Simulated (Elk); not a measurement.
Worked example: self-consistent single point of PtAl2 (P1, 3 atoms in the cell) in Elk.

Method: PBE, all-electron FP-LAPW, Elk's shipped species files, default APW+lo basis (Elk 10.2.4).

The change in words: atoms moved at random. Reference geometry:
```
CELL_PARAMETERS angstrom
      0.00000     2.97628     2.97628
      2.97628     0.00000     2.97628
      2.97628     2.97628     0.00000
ATOMIC_POSITIONS crystal
  Al 0.25000 0.25000 0.25000
  Al 0.75000 0.75000 0.75000
  Pt 0.00000 0.00000 0.00000
```

Reference input (self-consistent single point, DFT, PBE, all-electron FP-LAPW, Elk's shipped species files, default APW+lo basis): xctype = 20; swidth = 0.00367493 Ha; ngridk = 7 7 7; rmtscf = 0.91; maxscl = 100. This run's input differs from it in these lines:

```diff
@@ -27,7 +27,7 @@
   2
-  0.2500000000  0.2500000000  0.2500000000    0.0 0.0 0.0
-  0.7500000000  0.7500000000  0.7500000000    0.0 0.0 0.0
+  0.2456550000  0.2609310000  0.2508800000    0.0 0.0 0.0
+  0.7495460000  0.7655440000  0.7438200000    0.0 0.0 0.0
   'Pt.in'
   1
-  0.0000000000  0.0000000000  0.0000000000    0.0 0.0 0.0
+  0.0047990000  -0.0264760000  0.0053000000    0.0 0.0 0.0
```

Output (repeated stretches shortened):

```
│ Self-consistent loop started │
│ Loop number : 1 │
 total energy                :     -18910.2136850
│ Loop number : 2 │
 total energy                :     -18911.3520020
RMS change in Kohn-Sham potential (target) :   0.6173852560     (  0.1000000000E-05)
Absolute change in total energy (target)   :    1.138317063     (  0.1000000000E-03)
│ Loop number : 3 │
 total energy                :     -18910.7130607
RMS change in Kohn-Sham potential (target) :   0.6063673867     (  0.1000000000E-05)
Absolute change in total energy (target)   :   0.3543620627     (  0.1000000000E-03)
│ Loop number : 4 │
   [... lines left out ...]
Absolute change in total energy (target)   :   0.1118222171E-02 (  0.1000000000E-03)
│ Loop number : 13 │
 total energy                :     -18932.6504668
RMS change in Kohn-Sham potential (target) :   0.1429428429E-05 (  0.1000000000E-05)
Absolute change in total energy (target)   :   0.1542849750E-03 (  0.1000000000E-03)
│ Loop number : 14 │
 total energy                :     -18932.6504539
RMS change in Kohn-Sham potential (target) :   0.4142803106E-06 (  0.1000000000E-05)
Absolute change in total energy (target)   :   0.5144032912E-04 (  0.1000000000E-03)
Convergence targets achieved

│ Loop number : 15 │

Energies :
 Fermi                       :     0.273520027577
 total energy                :     -18932.6504382

Density of states at Fermi energy :    41.73948561
 (states/Hartree/unit cell)

Estimated indirect band gap :   0.6363771264E-03
 from k-point    296 to k-point    342
Estimated direct band gap   :   0.2882243993E-01
 at k-point     92

Charges :
 core                        :    56.00000000
 valence                     :    48.00000000
 interstitial                :    5.307187867
 muffin-tins (core leakage)
  species :    1 (Al)
   atom    1                 :    10.88268340     (  0.1354951063E-02)
   atom    2                 :    10.88262182     (  0.1355065426E-02)
  species :    2 (Pt)
   atom    1                 :    76.92750692     (  0.6007816480E-03)
 total in muffin-tins        :    98.69281213
 total calculated charge     :    103.9811212
 total charge                :    104.0000000
 error                       :   0.1887880944E-01

│ Self-consistent loop stopped │
```

The run converged in 15 iterations. The count includes the last loop, which Elk runs after its targets are met. Against the reference run the free energy rises by 28.8 meV/atom.

The starting cell has typed, rounded lattice constants, without a prior relaxation at this level. Its lattice was rescaled by a random factor within 2.5 % of one. For this run, on top of that: atoms moved at random. Spin-orbit coupling is off. Spin polarisation is off. Values depend on the basis (sphere radii, cutoffs, local orbitals), which need not be converged. The log's line on a gap gives a spacing of levels on this mesh, which the program prints for metals too.

Cost on one core of a shared machine: roughly 3 min.
